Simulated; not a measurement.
A geometry from early in the relaxation of the (111)A surface of zinc-blende InAs, from a spin-polarised start, In-terminated, 2x2 with 3 OH on 4 top atoms (bottom of the slab: 3 H on 4 bottom sites).

Host crystal: zinc-blende InAs, a metal or without a clear band gap (PBE, scalar-relativistic without spin-orbit coupling).

```
CELL_PARAMETERS angstrom
      8.74788     0.00000     0.00000
     -4.37394     7.57589     0.00000
      0.00000     0.00000    32.00000
ATOMIC_POSITIONS crystal
  As 0.00000 0.00000 0.30146
  As 0.50000 0.00000 0.30146
  As 0.00000 0.50000 0.30146
  As 0.50000 0.50000 0.30146
  In 0.33333 0.16667 0.32936
  In 0.83333 0.16667 0.32936
  In 0.33333 0.66667 0.32936
  In 0.83333 0.66667 0.32936
  As 0.33333 0.16667 0.41306
  As 0.83333 0.16667 0.41306
  As 0.33333 0.66667 0.41306
  As 0.83333 0.66667 0.41306
  In 0.16667 0.33333 0.44096
  In 0.66667 0.33333 0.44096
  In 0.16667 0.83333 0.44096
  In 0.66667 0.83333 0.44096
  As 0.16667 0.33333 0.52466
  As 0.66667 0.33333 0.52466
  As 0.16667 0.83333 0.52466
  As 0.66667 0.83333 0.52466
  In 0.00000 0.00000 0.55256
  In 0.50000 0.00000 0.55256
  In 0.00000 0.50000 0.55256
  In 0.50000 0.50000 0.55256
  As 0.00000 0.00000 0.63627
  As 0.50000 0.00000 0.63627
  As 0.00000 0.50000 0.63627
  As 0.50000 0.50000 0.63627
  In 0.33333 0.16667 0.66417
  In 0.83333 0.16667 0.66417
  In 0.33333 0.66667 0.66417
  In 0.83333 0.66667 0.66417
  H  0.00000 0.00000 0.25271
  H  0.50000 0.00000 0.25271
  H  0.00000 0.50000 0.25271
  O  0.33333 0.16667 0.72917
  H  0.42250 0.16667 0.74729
  O  0.83333 0.16667 0.72917
  H  0.92250 0.16667 0.74729
  O  0.33333 0.66667 0.72917
  H  0.42250 0.66667 0.74729
```

Set-up: 41 atoms, 15.8 Å thick at the start with caps and adatoms; mesh 3x3x1; 0.025 eV smearing; dipole correction on; one frame; no symmetry held; spin-polarised from one start with parallel moments (other orders not tried), no spin-orbit, no U.

Which of the free atoms feel forces over three tenths of the largest in PBE run with an electronic-structure code, and what are they? Held atoms (counted from 1): 9, 10, 11, 12, 13, 14, 15, 16.



| atom | Fx (eV/Å) | Fy | Fz |
|---|---|---|---|
| In31 | 0.24 | 0.11 | 1.06 |
| In29 | 0.38 | -0.14 | 0.99 |
| In30 | 0.12 | -0.14 | 1.02 |
| In32 | 0.05 | 0.00 | -0.88 |
| In5 | -0.01 | 0.84 | -0.13 |
| In7 | 0.72 | -0.43 | -0.13 |
| In8 | -0.72 | -0.41 | -0.10 |
| O36 | -0.54 | 0.07 | -0.50 |
| O38 | -0.50 | -0.09 | -0.50 |
| O40 | -0.45 | -0.02 | -0.55 |
| H33 | -0.01 | 0.01 | 0.58 |
| H35 | 0.00 | -0.01 | 0.58 |
| H34 | 0.01 | 0.01 | 0.57 |
| H37 | 0.18 | -0.08 | -0.50 |
| H39 | 0.18 | 0.09 | -0.49 |
| H41 | 0.09 | 0.00 | -0.48 |
| As4 | 0.00 | 0.00 | -0.40 |
| As27 | 0.06 | 0.03 | 0.36 |
| As25 | 0.06 | 0.09 | 0.32 |
